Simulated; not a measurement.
Consider this model of amorphous Si24O24C12N12.

```yaml
crystal:
  lattice:
    - [10.27037, -0.18283, 0.28467]
    - [-0.18283, 10.00079, 0.26772]
    - [0.28467, 0.26772, 9.40128]
  atoms:
    - { symbol: Si, position: [0.75735, 0.76609, 0.17364] }
    - { symbol: Si, position: [0.64398, 0.48548, 0.64847] }
    - { symbol: Si, position: [0.79467, 0.74396, 0.49037] }
    - { symbol: Si, position: [0.23321, 0.22301, 0.32141] }
    - { symbol: Si, position: [0.39051, 0.16513, 0.70646] }
    - { symbol: Si, position: [0.65284, 0.81795, 0.90151] }
    - { symbol: Si, position: [0.89201, 0.18358, 0.05354] }
    - { symbol: Si, position: [0.22763, 0.71267, 0.61989] }
    - { symbol: Si, position: [0.50690, 0.59485, 0.13694] }
    - { symbol: Si, position: [0.97352, 0.33337, 0.28379] }
    - { symbol: Si, position: [0.38975, 0.42860, 0.46020] }
    - { symbol: Si, position: [0.54664, 0.77565, 0.60949] }
    - { symbol: Si, position: [0.61230, 0.15265, 0.91462] }
    - { symbol: Si, position: [0.87500, 0.18671, 0.58369] }
    - { symbol: Si, position: [0.80323, 0.28774, 0.86030] }
    - { symbol: Si, position: [0.50682, 0.13729, 0.20822] }
    - { symbol: Si, position: [0.04682, 0.61414, 0.39332] }
    - { symbol: Si, position: [0.45502, 0.86254, 0.32207] }
    - { symbol: Si, position: [0.77175, 0.47999, 0.11622] }
    - { symbol: Si, position: [0.06132, 0.79096, 0.80151] }
    - { symbol: Si, position: [0.59473, 0.36730, 0.36776] }
    - { symbol: Si, position: [0.14403, 0.05506, 0.61565] }
    - { symbol: Si, position: [0.13861, 0.88180, 0.31534] }
    - { symbol: Si, position: [0.60739, 0.07049, 0.48777] }
    - { symbol: O, position: [0.23871, 0.11072, 0.73548] }
    - { symbol: O, position: [0.84247, 0.62359, 0.16238] }
    - { symbol: O, position: [0.57333, 0.21731, 0.06775] }
    - { symbol: O, position: [0.90306, 0.63149, 0.47249] }
    - { symbol: O, position: [0.46949, 0.13636, 0.84755] }
    - { symbol: O, position: [0.64258, 0.64181, 0.57082] }
    - { symbol: O, position: [0.73518, 0.10336, 0.58065] }
    - { symbol: O, position: [0.26569, 0.37213, 0.37488] }
    - { symbol: O, position: [0.68777, 0.40264, 0.50417] }
    - { symbol: O, position: [0.99236, 0.09749, 0.64418] }
    - { symbol: O, position: [0.46805, 0.08041, 0.58486] }
    - { symbol: O, position: [0.53652, 0.80579, 0.78044] }
    - { symbol: O, position: [0.20371, 0.12027, 0.46094] }
    - { symbol: O, position: [0.17890, 0.67927, 0.79064] }
    - { symbol: O, position: [0.29581, 0.88527, 0.34305] }
    - { symbol: O, position: [0.15414, 0.60830, 0.51700] }
    - { symbol: O, position: [0.50069, 0.97367, 0.19091] }
    - { symbol: O, position: [0.09455, 0.73043, 0.27011] }
    - { symbol: O, position: [0.91457, 0.25529, 0.42964] }
    - { symbol: O, position: [0.03818, 0.47603, 0.31501] }
    - { symbol: O, position: [0.91235, 0.71847, 0.81473] }
    - { symbol: O, position: [0.05679, 0.87842, 0.47847] }
    - { symbol: O, position: [0.35417, 0.17668, 0.22287] }
    - { symbol: O, position: [0.86205, 0.30624, 0.69471] }
    - { symbol: C, position: [0.00712, 0.90959, 0.05717] }
    - { symbol: C, position: [0.40858, 0.34918, 0.64437] }
    - { symbol: C, position: [0.69214, 0.99359, 0.95024] }
    - { symbol: C, position: [0.80161, 0.77946, 0.77727] }
    - { symbol: C, position: [0.71487, 0.82470, 0.35190] }
    - { symbol: C, position: [0.06500, 0.99058, 0.17160] }
    - { symbol: C, position: [0.41231, 0.62115, 0.44075] }
    - { symbol: C, position: [0.59493, 0.88958, 0.44035] }
    - { symbol: C, position: [0.12921, 0.87073, 0.61198] }
    - { symbol: C, position: [0.04045, 0.12462, 0.15410] }
    - { symbol: C, position: [0.75568, 0.45788, 0.91331] }
    - { symbol: C, position: [0.80206, 0.00738, 0.02686] }
    - { symbol: N, position: [0.08126, 0.87871, 0.95169] }
    - { symbol: N, position: [0.78404, 0.81838, 0.64878] }
    - { symbol: N, position: [0.62636, 0.72829, 0.06528] }
    - { symbol: N, position: [0.45829, 0.67978, 0.31765] }
    - { symbol: N, position: [0.09592, 0.22981, 0.22507] }
    - { symbol: N, position: [0.86320, 0.33514, 0.15464] }
    - { symbol: N, position: [0.59701, 0.19065, 0.34705] }
    - { symbol: N, position: [0.62312, 0.47000, 0.21450] }
    - { symbol: N, position: [0.86570, 0.88972, 0.06904] }
    - { symbol: N, position: [0.50185, 0.40632, 0.70873] }
    - { symbol: N, position: [0.70484, 0.52547, 0.81276] }
    - { symbol: N, position: [0.39247, 0.69847, 0.56604] }
```

Methods: PBE, scalar-relativistic without spin-orbit coupling; r2SCAN, scalar-relativistic without spin-orbit coupling; HSE06, scalar-relativistic without spin-orbit coupling. Neutral PBE cell, which sets geometry, pressure and energy: sampling: a 2×2×2 Γ-centred mesh; Fermi-Dirac width 0.02 eV; no spin polarisation. Exact exchange is cut at the faces of this 9 Å cell, which leaves hybrid gaps a finite-size error.

Preparation: random packing, a CHGNet melt and quench, and a DFT relaxation. O and N atoms were pushed apart under 1.9 Å during the dynamics, to hinder bonds among them. The hot cell started wider than the set density and was brought back towards it in steps. It is the lowest in DFT energy of 2 quenches. It is a model cell: composition and starting density were chosen by hand, and all elements were melted together. No dispersion term was used. Its density started from a set value of 2.35 and ended at 2.36 g/cm³. The simulated quench (nominally 470 K/ps over its main leg) is rapid and tends to freeze in more defects than a deposited or slowly cooled glass has. One small periodic cell is one sample of the glass; other quenches scatter about these values. Volume and shape were free in the relaxation.

Task: Give the pressure and the spacing of the highest filled and lowest empty levels.

Result: 
```yaml
Pressure on a 2×2×2 Γ-centred mesh: -0.04 GPa
Largest force and stress component on that mesh (the relaxation ran on the zone centre alone): 0.16 eV/Å and 0.2 GPa
Gap on a 2×2×2 Γ-centred mesh (PBE): 0.87 eV
Gap at the zone centre (PBE): 0.91 eV
Gap at the zone centre (r2SCAN): 1.06 eV
Gap at the zone centre (HSE06): 1.79 eV
```

Task: At PBE and the zone centre, how localised are the states just below and above the Fermi level (participation number: the atoms over which a state spreads)?

Result: The highest filled state is spread over 6.5 atoms' worth, largest on C53, with weights by element (charge in smoothed Voronoi cells) Si 0.38, C 0.36, N 0.19. The lowest empty state is spread over 9.9 atoms' worth, largest on C50, with weights by element (charge in smoothed Voronoi cells) C 0.43, N 0.29, Si 0.20.

Neighbours within Si-Si 2.60 Å, Si-O 2.08 Å, Si-C 2.19 Å, Si-N 2.16 Å, O-O 1.58 Å, O-C 1.70 Å, O-N 1.64 Å, C-C 1.78 Å, C-N 1.68 Å, N-N 1.70 Å count as bonded. Two cations that share two anions don't count as bonded, nor two that share one unless they lie closer than Si-Si 2.38 Å, Si-C 2.00 Å, C-C 1.63 Å.

Added carriers, by PBE, scalar-relativistic without spin-orbit coupling run with an electronic-structure code on the zone centre alone. Charged cells keep the cell fixed and stand in a uniform background, with no image correction, at a width of 0.01 eV; where the count is odd the moment is locked at 1 μB, unless the neutral cell bore moments. Each starts from the undistorted neutral geometry alone. PBE's self-interaction favours spread-out carriers, so it can miss traps that a hybrid finds.

Task: What happens at PBE when the cell takes an extra electron and the atoms relax?

Result: Relaxation lowers the charged cell by 0.20 eV. The largest moves are N71 0.09 Å, Si15 0.07 Å, O33 0.06 Å, C52 0.05 Å. The level that holds the added charge spreads over 10.7 atoms' worth, most on C50 (weight 0.21): a partly localised carrier. No bond crosses its cut-off with a change of over 0.15 Å. Made neutral again at that geometry, the cell lies +0.23 eV from the neutral start (a closed shell was imposed there, with levels 0.47 eV apart, so this is an upper bound).

Task: What happens at PBE when the cell takes a hole and the atoms relax?

Result: Relaxation lowers the charged cell by 0.40 eV. The largest moves are Si9 0.32 Å, Si1 0.05 Å, Si19 0.05 Å, C53 0.04 Å. The level that was emptied spreads over 8.4 atoms' worth, most on Si9 (weight 0.23): a partly localised carrier. No bond crosses its cut-off with a change of over 0.15 Å. Made neutral again at that geometry, the cell lies +0.43 eV from the neutral start (a closed shell was imposed there, with levels 0.26 eV apart, so this is an upper bound).

A PBE run started with 1 μB on atoms that lack a bond or may hold spare charge lost its moments; other starts weren't tried.
